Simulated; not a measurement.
Band offset of MgTe/CdSe (001) on MgTe by the potential line-up, from a (001) superlattice of 6 double layers of MgTe and 6 of CdSe (both in the zinc blende type), in-plane lattice that of MgTe; the last plane of CdSe is replaced by that of MgTe, so both interfaces are alike; the cell holds Mg6Te7Cd6Se5 (MgTe and CdSe held in this type, which need not be the stable form). Offsets are the edge of CdSe less that of MgTe.

Methods: PBE (plane waves to 420 eV, PAW); HSE06 (plane waves to 420 eV, PAW). Geometries and values that name no level are of the first. Spin–orbit coupling is left out; with elements this heavy it can move edges by tenths of an eV. Its k-point mesh 5×5×1, Fermi–Dirac width 0.01 eV. HSE06 ran on meshes of its own (4×4×3, 4×4×4); its edges and gaps are taken over the mesh and over extra points off it, mostly where PBE has its edges.

```json
[
 {"quantity (eV)": "valence edge over the bulk's mean potential (HSE06)", "MgTe": "-0.962", "CdSe": "-0.190"},
 {"quantity (eV)": "conduction edge over the same (HSE06)", "MgTe": "2.208", "CdSe": "0.924"}
]
```

In the superlattice the mean electrostatic potential energy in CdSe lies -0.422 eV against that in MgTe (PBE).

Task: Work out the offsets and the type of alignment.

Result: Valence: -0.190 − (-0.962) + (-0.422) = +0.350 eV. Conduction: 0.924 − (2.208) + (-0.422) = -1.706 eV. The junction is type I (straddling).
